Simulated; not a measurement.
Consider MoS2 in the 2H-MoS2 type structure (space group P6_3/mmc, No. 194; a = 3.173 Å, c = 12.437 Å; layered, stacked along the Cartesian z axis).

Method: r2SCAN+rVV10 (PAW; 500 eV plane waves; without spin-orbit coupling), earlier PAW set.

Base values:

* **Density**: 4.90 g/cm³

Perturbation: the layers are restacked (two layers a cell, second shifted by a/√3 one way, start P-6m2; a/√3 is a third of the long diagonal of a hexagonal layer's cell, and shifts in brackets are in units of the in-plane vectors) and relaxed.

Starting cell:

```yaml
crystal:
  lattice:
    - [-1.58660, -2.74807, 0.00000]
    - [-1.58660, 2.74807, 0.00000]
    - [0.00000, 0.00000, -12.43700]
  atoms:
    - { symbol: S, position: [0.66667, 0.33333, 0.00000] }
    - { symbol: Mo, position: [0.33333, 0.66667, 0.87490] }
    - { symbol: S, position: [0.66667, 0.33333, 0.74981] }
    - { symbol: S, position: [0.00000, 0.00000, 0.50000] }
    - { symbol: Mo, position: [0.66667, 0.33333, 0.37490] }
    - { symbol: S, position: [0.00000, 0.00000, 0.24981] }
```

Q: What happens to the density?

A: The density goes up by 0.01 g/cm³, from 4.90 g/cm³ to 4.91 g/cm³.

Q: Predict the new gap character.

A: The gap character (in this cell's own zone, which can be folded) is indirect, Γ → K.

Whether these cells are dynamically stable was not tested. k-point labels follow each cell's own Brillouin zone.
